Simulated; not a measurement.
Effect of O on a K site (antisite) on KTaO3

Consider a 10-atom supercell of KTaO3 in the cubic perovskite structure (space group Pm-3m, No. 221; a = 3.984 Å) at its relaxed geometry.

Modification: one K atom is replaced by O, atoms relaxed at fixed cell, starting from a slightly rattled geometry.

Level of theory: plane-wave PAW DFT at the PBEsol level (unnamed code 420 eV), no spin-orbit coupling, earlier PAW set. Settings: 6×6×6 k-points, 0.01 eV Fermi–Dirac smearing.

```csv
quantity,base,changed,shift
pressure,0.0 GPa,-1.5 GPa,-1.5 GPa
```

Pristine KTaO3 is non-magnetic; for the defect cell, other spin states were not ruled out. In so small a cell the defect repeats every few ångströms: this is an ordered compound, not a dilute defect. The defect cell is spin-polarised and ends with 3.0 μB. The substituted O doesn't stay at the centre of the K site: it moves towards three O atoms and ends 2.14 Å from each.
